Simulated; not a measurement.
**Effective masses and thermopower of Si under load (space group R-3m)**

```
Si
1.0
    0.01114     2.73091     2.73091
    2.73091     0.01114     2.73091
    2.73091     2.73091     0.01114
Si
2
Direct
  0.24975   0.24975   0.24975
  0.00025   0.00025   0.00025
```

These are r2SCAN with spin-orbit coupling, rigid bands (plane waves, PAW) values and carry that method's errors. Condition of this run: uniaxial stress along [111] of -1 GPa (compression positive) (the target of the relaxation). Cell: cell and atoms relaxed with r2SCAN, then loaded as said.

```
Quantity                                                                                                                                                       Result
---------------------------------------------------------------------------------------------------------------------------------------  ----------------------------
band gap                                                                                                                                                      0.74 eV
electron conductivity mass (300 K, dilute)                                                                                                                    0.28 mₑ
hole conductivity mass (300 K, dilute)                                                                                                                        0.34 mₑ
effective density of states N_c (300 K)                                                                                                                   3.1e19 cm⁻³
effective density of states N_v (300 K)                                                                                                                   1.3e19 cm⁻³
density-of-states mass, electrons                                                                                                                             1.15 mₑ
density-of-states mass, holes                                                                                                                                 0.66 mₑ
Seebeck coefficient, n-type 1e19 cm⁻³, 300 K                                                                                                                -310 μV/K
best n-type power factor at 300 K for τ = 10 fs (cube axis; densities from 1e16 to 1e21 cm⁻³ tried, whether or not they can be reached)  17.0 μW/(cm·K²) at 1e20 cm⁻³
Seebeck coefficient, p-type 1e19 cm⁻³, 300 K                                                                                                                 299 μV/K
best p-type power factor at 300 K for τ = 10 fs (cube axis; densities from 1e16 to 1e21 cm⁻³ tried, whether or not they can be reached)  14.9 μW/(cm·K²) at 1e20 cm⁻³
```

Rigid bands; masses and Seebeck coefficients take one relaxation time τ for all states and one kind of carrier; polarons and phonon drag are left out.
